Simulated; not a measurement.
We consider MgS (model structure, from the litharge type, P4/nmm, No. 129), described by HSE06 (plane waves, PAW).

Settings: plane-wave cutoff 460 eV, 6×6×6 k mesh, Fermi–Dirac smearing 0.05 eV, scalar-relativistic PAW data made under PBE.

The cell is the one relaxed with PBE-D3(BJ). Conventional cell: a = 4.8879 Å, b = 4.8879 Å, c = 4.1445 Å, α = 90.00°, β = 90.00°, γ = 90.00°.

```xyz
4
Lattice="4.8879 0.0000 0.0000 0.0000 4.8879 0.0000 0.0000 0.0000 4.1445" Properties=species:S:1:pos:R:3 pbc="T T T"
Mg     2.4439     0.0000     0.3009
Mg     0.0000     2.4439     3.8436
S      0.0000     0.0000     0.0000
S      2.4439     2.4439     0.0000
```

List the 10 lowest band energies at Γ above −25 eV (eV, relative to the valence band maximum), grouping those that round alike.

At Γ: -13.55, -11.94, -4.05 (×2), -1.56, -0.92 (×2), 0.00, 2.51, 2.60.

Note: the cell keeps the symmetry of its start, so it can be a saddle point; cell and atoms aren't relaxed at this level (largest force 0.06 eV/Å, pressure 0.8 GPa); the cell has widely spaced layers, whose spacing is held as PBE-D3(BJ) gave it.

A model structure was made by putting elements into a prototype or built by hand; it is no filed structure, need not be a known phase, and can be a saddle point held by its symmetry.
